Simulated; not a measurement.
Starting geometry of a relaxation of a model of amorphous In9Ga9Zn9O38Zr, as a machine-learned potential (CHGNet) left it. It is a model cell: composition and starting density were chosen by hand, and all elements were melted together.

```yaml
crystal:
  lattice:
    - [9.41104, 0.00000, 0.00000]
    - [0.00000, 9.41104, 0.00000]
    - [0.00000, 0.00000, 9.41104]
  atoms:
    - { symbol: In, position: [0.57405, 0.38444, 0.16548] }
    - { symbol: In, position: [0.87706, 0.48226, 0.40460] }
    - { symbol: In, position: [0.90454, 0.86934, 0.33687] }
    - { symbol: In, position: [0.35915, 0.82104, 0.82280] }
    - { symbol: In, position: [0.39215, 0.16729, 0.36924] }
    - { symbol: In, position: [0.74581, 0.13389, 0.53327] }
    - { symbol: In, position: [0.83557, 0.16003, 0.15223] }
    - { symbol: In, position: [0.50779, 0.20806, 0.78606] }
    - { symbol: In, position: [0.89065, 0.29344, 0.82941] }
    - { symbol: Ga, position: [0.22725, 0.49125, 0.32363] }
    - { symbol: Ga, position: [0.83008, 0.57275, 0.08629] }
    - { symbol: Ga, position: [0.54854, 0.46336, 0.49917] }
    - { symbol: Ga, position: [0.99877, 0.92346, 0.67803] }
    - { symbol: Ga, position: [0.58593, 0.53641, 0.86711] }
    - { symbol: Ga, position: [0.24418, 0.92469, 0.20272] }
    - { symbol: Ga, position: [0.19925, 0.62562, 0.02832] }
    - { symbol: Ga, position: [0.08173, 0.17647, 0.44358] }
    - { symbol: Ga, position: [0.22073, 0.75194, 0.48600] }
    - { symbol: Zn, position: [0.93266, 0.61434, 0.78103] }
    - { symbol: Zn, position: [0.20945, 0.11114, 0.71447] }
    - { symbol: Zn, position: [0.68671, 0.91207, 0.87133] }
    - { symbol: Zn, position: [0.52292, 0.02691, 0.10149] }
    - { symbol: Zn, position: [0.20264, 0.25630, 0.04119] }
    - { symbol: Zn, position: [0.51222, 0.90635, 0.48147] }
    - { symbol: Zn, position: [0.52882, 0.71463, 0.24026] }
    - { symbol: Zn, position: [0.96510, 0.87613, 0.99174] }
    - { symbol: Zn, position: [0.69305, 0.72294, 0.59981] }
    - { symbol: O, position: [0.72863, 0.15870, 0.76435] }
    - { symbol: O, position: [0.78542, 0.49589, 0.89270] }
    - { symbol: O, position: [0.45905, 0.90265, 0.27135] }
    - { symbol: O, position: [0.60487, 0.17361, 0.22903] }
    - { symbol: O, position: [0.35575, 0.83690, 0.59736] }
    - { symbol: O, position: [0.29874, 0.79817, 0.04451] }
    - { symbol: O, position: [0.99995, 0.65383, 0.99451] }
    - { symbol: O, position: [0.49633, 0.99981, 0.89032] }
    - { symbol: O, position: [0.31946, 0.11695, 0.14515] }
    - { symbol: O, position: [0.22703, 0.45623, 0.12382] }
    - { symbol: O, position: [0.58124, 0.72209, 0.79307] }
    - { symbol: O, position: [0.28661, 0.25441, 0.84089] }
    - { symbol: O, position: [0.28495, 0.60061, 0.84516] }
    - { symbol: O, position: [0.61192, 0.60506, 0.09076] }
    - { symbol: O, position: [0.90208, 0.10892, 0.36098] }
    - { symbol: O, position: [0.15273, 0.93798, 0.80325] }
    - { symbol: O, position: [0.52862, 0.36453, 0.95186] }
    - { symbol: O, position: [0.04342, 0.43005, 0.75359] }
    - { symbol: O, position: [0.72822, 0.90511, 0.49404] }
    - { symbol: O, position: [0.22911, 0.69976, 0.29517] }
    - { symbol: O, position: [0.49299, 0.43295, 0.68750] }
    - { symbol: O, position: [0.04425, 0.92809, 0.16963] }
    - { symbol: O, position: [0.23713, 0.55324, 0.52327] }
    - { symbol: O, position: [0.70676, 0.34819, 0.47141] }
    - { symbol: O, position: [0.80833, 0.39363, 0.18257] }
    - { symbol: O, position: [0.56491, 0.64836, 0.44103] }
    - { symbol: O, position: [0.87107, 0.83891, 0.80110] }
    - { symbol: O, position: [0.98203, 0.11857, 0.62663] }
    - { symbol: O, position: [0.76084, 0.96072, 0.06661] }
    - { symbol: O, position: [0.03575, 0.81878, 0.51836] }
    - { symbol: O, position: [0.99743, 0.20639, 0.00272] }
    - { symbol: O, position: [0.06722, 0.36530, 0.36351] }
    - { symbol: O, position: [0.42088, 0.39788, 0.34650] }
    - { symbol: O, position: [0.20946, 0.02710, 0.38921] }
    - { symbol: O, position: [0.85910, 0.66226, 0.26658] }
    - { symbol: O, position: [0.84349, 0.58835, 0.59551] }
    - { symbol: O, position: [0.51567, 0.11619, 0.55473] }
    - { symbol: O, position: [0.24174, 0.24748, 0.56008] }
    - { symbol: Zr, position: [0.24889, 0.43525, 0.70435] }
```

All values below come from PBE, scalar-relativistic without spin-orbit coupling (plane waves to 420 eV, PAW). Sampling: the zone centre alone; Fermi-Dirac width 0.02 eV; no spin polarisation. The cell may change its shape at fixed volume.

Cut-offs for bonds: In-In 3.12 Å, In-Ga 2.90 Å, In-Zn 2.90 Å, In-O 2.68 Å, In-Zr 3.27 Å, Ga-Ga 2.68 Å, Ga-Zn 2.68 Å, Ga-O 2.52 Å, Ga-Zr 3.05 Å, Zn-Zn 2.68 Å, Zn-O 2.44 Å, Zn-Zr 3.05 Å, O-O 1.58 Å, O-Zr 2.65 Å, Zr-Zr 3.41 Å. Two cations that share two anions don't count as bonded, nor two that share one unless they lie closer than In-In 3.04 Å, In-Ga 2.82 Å, In-Zn 2.82 Å, In-Zr 3.18 Å, Ga-Ga 2.61 Å, Ga-Zn 2.61 Å, Ga-Zr 2.96 Å, Zn-Zn 2.61 Å, Zn-Zr 2.96 Å, Zr-Zr 3.32 Å.

Question: What does the relaxation do?

Answer: The energy falls by 9 meV/atom in 17 steps, and the largest force component goes from 0.43 to 0.017 eV/Å. The run converged. Stress components of up to 1.3 GPa stay. Mean coordination at one set of cut-offs (metal atoms count anions alone where O, N, F or Cl are present): In 5.44 to 5.56, Ga 4.67 to 4.56, Zn 4.11 to 4.22, O 3.53 to 3.55, Zr 6.00 to 6.00.

Question: Which 6 atoms move most, and how (Å, apart from the cell's own change and a common shift)?

Answer: 
```tsv
atom	dx	dy	dz
O47	0.40	-0.15	0.04
Zn25	-0.41	-0.10	0.06
Zn21	0.13	0.35	-0.17
Ga15	-0.05	0.20	-0.12
O63	0.09	0.17	-0.01
Ga14	0.02	0.04	0.18
```
